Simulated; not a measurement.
The starting structures come from a database of crystals and need not be the phases stable at ambient conditions.

 Where the default PAW files enter, the runs use the earlier of the program's two default sets.

Here is the system:

```yaml
crystal:
  lattice:
    - [4.83262, 0.00000, 0.00000]
    - [0.00000, 4.83262, 0.00000]
    - [0.00000, 0.00000, 7.65129]
  atoms:
    - { symbol: Te, position: [0.02773, 0.02773, 0.50000] }
    - { symbol: Te, position: [0.47227, 0.52773, 0.75000] }
    - { symbol: Te, position: [0.97227, 0.97227, 0.00000] }
    - { symbol: Te, position: [0.52773, 0.47227, 0.25000] }
    - { symbol: O, position: [0.26021, 0.13926, 0.31512] }
    - { symbol: O, position: [0.36074, 0.76021, 0.56512] }
    - { symbol: O, position: [0.73979, 0.86074, 0.81512] }
    - { symbol: O, position: [0.63926, 0.23979, 0.06512] }
    - { symbol: O, position: [0.76021, 0.36074, 0.43488] }
    - { symbol: O, position: [0.86074, 0.73979, 0.18488] }
    - { symbol: O, position: [0.23979, 0.63926, 0.93488] }
    - { symbol: O, position: [0.13926, 0.26021, 0.68488] }
```

Space group of this cell: P4_12_12. The cell is taken as given.

Method: r2SCAN (plane waves, PAW).

The current runs along the normal of the first two printed vectors; no spin-orbit coupling. Scaled by the factor s: the length along the current (ions clamped). Meshes 6×6×4 and 6×6 across the current in all rows.

```
s     mean pressure (GPa)  band gap (eV)
----  -------------------  -------------
0.97                  6.3           3.68
1.00                  0.3           3.52
1.03                 -4.6              ?
```

Q: Take the slope of the band gap against ln s from the two given rows, extrapolate to s = 1.03, and say what the run there gives.

A: Slope = (3.68 − 3.52) / ln 0.97 = -5.25 eV. The line gives 3.52 + (-5.25) × ln 1.03 = 3.36 eV. The run gives 3.34 eV, 0.02 eV under the line, 16 % of the predicted step.
